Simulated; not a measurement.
Start from CrO in the zinc blende structure (space group F-43m, No. 216; a = 4.5111 Å; ferromagnetic; a hypothetical phase, not in the database extracts checked; relaxed with 0.1 eV smearing). Axes: x, y, z lie along the cube axes.

(Cell as relaxed with PBE.)

Levels (PAW): PBE (420 eV, no spin-orbit coupling); r2SCAN (500 eV, without spin-orbit coupling).

Each level relaxes its own structure.

| base | PBE | r2SCAN |
|---|---|---|
| volume per atom | 11.47 Å³ | 12.86 Å³ |
| lattice parameter a | 451.1 pm | 468.6 pm |
| band gap | zero | zero |
| largest site moment | 2.00 μB | 3.07 μB |

One thing is altered: tensor shear ε_xz = −0.98 % (engineering shear γ = -0.0196); the atoms relax in the strained cell.

```csv
quantity,PBE,r2SCAN
"stress (xx, yy, zz, yz, xz, xy; compression positive)","(0.0, 0.0, 0.0, 0.0, 0.5, 0.0) GPa",(withheld)
shortest interatomic distance,195.1 pm,(withheld)
largest site moment,2.00 μB,(withheld)
energy relative to the base (free energy F),+0.3 meV/atom,(withheld)
magnetic state,ferromagnetic,(withheld)
```

Problem. Predict the r2SCAN column.

Solution. 
- stress (xx, yy, zz, yz, xz, xy; compression positive), r2SCAN: (0.0, 0.0, 0.0, 0.0, 0.1, 0.0) GPa
- shortest interatomic distance, r2SCAN: 202.5 pm
- largest site moment, r2SCAN: 3.06 μB
- energy relative to the base (free energy F), r2SCAN: +0.1 meV/atom
- magnetic state, r2SCAN: ferromagnetic

PBE's shortest interatomic distance lies 7.4 pm below r2SCAN's (3.7 %); PBE's largest site moment lies 1.06 μB below r2SCAN's; the two agree on the magnetic state. Neither level is exact; r2SCAN is the comparison here, not a measurement.

Whether these cells are dynamically stable was not tested. No Hubbard U is applied and the magnetic state is the run's own (CrO ferromagnetic); small cells can't hold the antiferromagnetic order that many such compounds have, so gaps and moments can be off.
